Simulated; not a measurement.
## A 2x2 cell of the 1x1 (110) surface of bcc Mo, relaxed from a rattled start

These are PBE (plane waves to 420 eV, PAW) values and carry that method's errors.

Slab: 16 atoms, 6.5 Å thick at the start (thin: gaps and levels are the slab's own); k 6x6x1, smearing 0.1 eV, dipole-corrected; 8 atoms held, the rest relaxed; no spin, no spin-orbit, no U.

| Item | Result |
|---|---|
| work function of the top face | 4.59 eV |
| energy released by relaxation | 0.54 eV |
| energy gained against the symmetric clean supercell | 0.000 eV |
| cost | roughly 14 core-minutes |
